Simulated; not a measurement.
Reference: Cu (Fm-3m), PBEsol, DFPT electron-phonon coupling, linearised Boltzmann equation (plane waves, PAW, scalar-relativistic); geometry: relaxed with this functional, without spin-orbit coupling.

```yaml
crystal:
  lattice:
    - [0.00000, 1.78223, 1.78223]
    - [1.78223, 0.00000, 1.78223]
    - [1.78223, 1.78223, 0.00000]
  atoms:
    - { symbol: Cu, position: [0.00000, 0.00000, 0.00000] }
```

resistivity at 300 K: 1.66 μΩ·cm
mean free path at 300 K: 40 nm
electron-phonon coupling λ: 0.119
logarithmic mean phonon energy: 19.1 meV

### Question
Replace Cu by Ag on the same sites and relax. What happens?

### Answer
Ag (Fm-3m): volume per atom 11.3 to 16.6 Å³; resistivity at 300 K stays about the same (1.66 μΩ·cm to 1.64 μΩ·cm); mean free path at 300 K rises (40 nm to 52 nm); electron-phonon coupling λ stays about the same (0.119 to 0.124); logarithmic mean phonon energy falls (19.1 meV to 12.7 meV).

### Question
Replace Cu by Au on the same sites and relax. What happens?

### Answer
Au (Fm-3m): volume per atom 11.3 to 17.0 Å³; resistivity at 300 K rises (1.66 μΩ·cm to 2.4 μΩ·cm); mean free path at 300 K falls (40 nm to 36 nm); electron-phonon coupling λ rises (0.119 to 0.169); logarithmic mean phonon energy falls (19.1 meV to 9.1 meV).

### Question
Swap Cu for Al, keeping the structure type. How do these values move?

### Answer
Al (Fm-3m): volume per atom 11.3 to 16.1 Å³; resistivity at 300 K rises (1.66 μΩ·cm to 2.3 μΩ·cm); mean free path at 300 K falls (40 nm to 23 nm); electron-phonon coupling λ rises (0.119 to 0.40); logarithmic mean phonon energy rises (19.1 meV to 25 meV).

Moves up to 5 % count as about the same. Metals; harmonic phonons alone scatter; means over directions. The mean free path is weighted by the current that each state carries. Halving the electron mesh moves these values by up to 2 %; q meshes are mostly untested. Some of the runs warned that the eigensolver left states short of its tolerance. Spin-orbit coupling is left out.

The missing spin-orbit coupling matters most for Au (Fm-3m).
